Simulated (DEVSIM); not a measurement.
Structure: Ru/ZrO2/p-Si capacitor, at 300 K.

```csv
layer (left to right),material,thickness (nm),Na (cm⁻³)
1,ZrO2,26.0,-
2,Si,10000,3.1e15
```

Metal gate on the left, work function 4.7 eV. Fixed charge at the semiconductor interface 1.8e10 cm⁻² (in units of +e); no interface traps.

The device is made up for the run: typed textbook-type constants, with dimensions and the other settings drawn at random. Values at 300 K.

```
parameter      ZrO2       Si
-------------  ----  -------
gap (eV)        5.7    1.124
affinity (eV)   2.6     4.05
permittivity     25     11.7
Nc (cm⁻³)         -  2.86e19
Nv (cm⁻³)         -   3.1e19
```

Simulated with DEVSIM: 1D Poisson equation in equilibrium, Boltzmann statistics, complete ionisation; no quantum confinement or tunnelling. Metal contacts follow the ideal Schottky-Mott rule: no Fermi-level pinning, no interface dipoles.

The substrate doping was swept, all else fixed.

```json
[
 {"substrate doping (cm^-3)": "1.6e14", "minimum of the low-frequency capacitance (μF/cm²)": "0.00630", "threshold voltage (band bending 2φF) (V)": "0.34", "flat-band voltage (V)": "-0.16"},
 {"substrate doping (cm^-3)": "3.1e14", "minimum of the low-frequency capacitance (μF/cm²)": "0.00828", "threshold voltage (band bending 2φF) (V)": "0.36", "flat-band voltage (V)": "-0.18"},
 {"substrate doping (cm^-3)": "6.2e14", "minimum of the low-frequency capacitance (μF/cm²)": "0.0109", "threshold voltage (band bending 2φF) (V)": "0.38", "flat-band voltage (V)": "-0.20"},
 {"substrate doping (cm^-3)": "1.6e15", "minimum of the low-frequency capacitance (μF/cm²)": "0.0165", "threshold voltage (band bending 2φF) (V)": "0.41", "flat-band voltage (V)": "-0.22"},
 {"substrate doping (cm^-3)": "3.1e15", "minimum of the low-frequency capacitance (μF/cm²)": "0.0225", "threshold voltage (band bending 2φF) (V)": "0.44", "flat-band voltage (V)": "-0.24"},
 {"substrate doping (cm^-3)": "6.2e15", "minimum of the low-frequency capacitance (μF/cm²)": "0.0304", "threshold voltage (band bending 2φF) (V)": "0.47", "flat-band voltage (V)": "-0.26"}
]
```

From the first row to the last the minimum of the low-frequency capacitance goes from 0.00630 to 0.0304. From the first row to the last the threshold voltage (band bending 2φF) goes from 0.34 to 0.47.
